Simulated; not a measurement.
**K interstitial (bulk 2H MoS2 host)**

Computed with PBE-D3(BJ), PAW (plane waves to 420 eV). A supercell of 54 sites (3×3×1 repeats of a cell of 6 atoms) was used; the energies come from a 3×3×2 Γ-centred sampling of its zone. Site at the start: void with 6S nearest. Energies of charged states are corrected for periodic images (point charge plus alignment at distant sites). Dielectric constants: PBE linear response of the host. Host gap at this level: 0.77 eV. These values are not converged in cell size to better than tenths of an eV. PBE underestimates the host's gap, which shifts levels and can delocalise carriers. Spin–orbit coupling is left out. Each state is the lowest found from its start.

The name describes the start; the neighbours show where the atoms ended. The cell was held at the host's lattice constants, so the stack of layers couldn't lengthen to make room for K, and the K–S distances are short for that reason.

Charges with a result: +1, 0. Others weren't obtained, and one of them could lie lower, also by skipping a charge.

```
charge         moment (μB)  largest move off a lattice site (Å)  neighbours of the last K atom of the defect at the end (Å)  image correction with alignment (eV)
------  ------------------  -----------------------------------  ----------------------------------------------------------  ------------------------------------
+1      not spin-polarised                                 0.29              S 2.59, S 2.59, S 2.59, S 2.59, S 2.59, S 2.59                                  0.37
0†                quenched                                 0.28              S 2.58, S 2.58, S 2.58, S 2.59, S 2.59, S 2.59                                  0.00
```

† Not settled in this cell, so no level is given: charge 0: a level filled in part, carriers not clearly localised, level within 0.1 eV of a band edge or past it.

Starting moments that weren't kept: charge 0 began with 1 μB and ended with 0.0.

Flagged in the runs: a doubtful potential alignment, a host whose relaxation on this sampling wasn't shown to rest, a strain field that reaches the edge of the cell.
